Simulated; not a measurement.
A structure of Ta (hexagonal close-packed start, 20-atom cell) off equilibrium:

```xyz
20
Lattice="0.2464 -5.6103 4.9057 2.2677 5.1696 4.5976 -5.7786 0.3245 5.0018" Properties=species:S:1:pos:R:3 pbc="T T T"
Ta     1.5965    -0.8922     5.9506
Ta    -1.2177    -0.6743     6.0507
Ta    -2.8231     2.1842     6.0487
Ta    -2.9732     2.0728    10.8504
Ta     0.3876    -3.5327     6.0527
Ta    -0.0088     1.9662     5.9486
Ta    -2.4266    -3.3147     6.1528
Ta    -1.3678    -0.7857    10.8524
Ta    -4.0320    -0.4563     6.1508
Ta     1.2001     4.6067     5.8466
Ta    -3.6521     3.4165     8.4525
Ta    -0.4413    -2.3004     8.4565
Ta    -2.0467     0.5581     8.4545
Ta    -4.4645    -4.7229     8.6586
Ta    -4.8610     0.7760     8.5545
Ta     0.7676     0.3401     8.3544
Ta    -1.8966     0.6695     3.6528
Ta    -0.8378     3.1986     8.3524
Ta    -3.2556    -2.0824     8.5565
Ta    -0.2913    -2.1890     3.6548
```

These are PBE (plane waves to 420 eV, PAW) values and carry that method's errors. Spin–orbit coupling is left out; the runs are not spin-polarised. Its k-point mesh 6×5×5, Fermi–Dirac width 0.05 eV.

**Question.** What forces act on the atoms (eV/Å, in the order given), and what is the pressure?

**Answer.** 
```json
[
 {"atom": "Ta1", "Fx": "0.339", "Fy": "-0.746", "Fz": "-0.015"},
 {"atom": "Ta2", "Fx": "0.339", "Fy": "-0.746", "Fz": "-0.015"},
 {"atom": "Ta3", "Fx": "0.339", "Fy": "-0.746", "Fz": "-0.015"},
 {"atom": "Ta4", "Fx": "0.339", "Fy": "-0.746", "Fz": "-0.015"},
 {"atom": "Ta5", "Fx": "0.339", "Fy": "-0.746", "Fz": "-0.015"},
 {"atom": "Ta6", "Fx": "0.339", "Fy": "-0.746", "Fz": "-0.015"},
 {"atom": "Ta7", "Fx": "0.339", "Fy": "-0.746", "Fz": "-0.015"},
 {"atom": "Ta8", "Fx": "0.339", "Fy": "-0.746", "Fz": "-0.015"},
 {"atom": "Ta9", "Fx": "0.339", "Fy": "-0.746", "Fz": "-0.015"},
 {"atom": "Ta10", "Fx": "0.339", "Fy": "-0.746", "Fz": "-0.015"},
 {"atom": "Ta11", "Fx": "-0.339", "Fy": "0.746", "Fz": "0.015"},
 {"atom": "Ta12", "Fx": "-0.339", "Fy": "0.746", "Fz": "0.015"},
 {"atom": "Ta13", "Fx": "-0.339", "Fy": "0.746", "Fz": "0.015"},
 {"atom": "Ta14", "Fx": "-0.339", "Fy": "0.746", "Fz": "0.015"},
 {"atom": "Ta15", "Fx": "-0.339", "Fy": "0.746", "Fz": "0.015"},
 {"atom": "Ta16", "Fx": "-0.339", "Fy": "0.746", "Fz": "0.015"},
 {"atom": "Ta17", "Fx": "-0.339", "Fy": "0.746", "Fz": "0.015"},
 {"atom": "Ta18", "Fx": "-0.339", "Fy": "0.746", "Fz": "0.015"},
 {"atom": "Ta19", "Fx": "-0.339", "Fy": "0.746", "Fz": "0.015"},
 {"atom": "Ta20", "Fx": "-0.339", "Fy": "0.746", "Fz": "0.015"}
]
```

Pressure: -0.67 GPa.
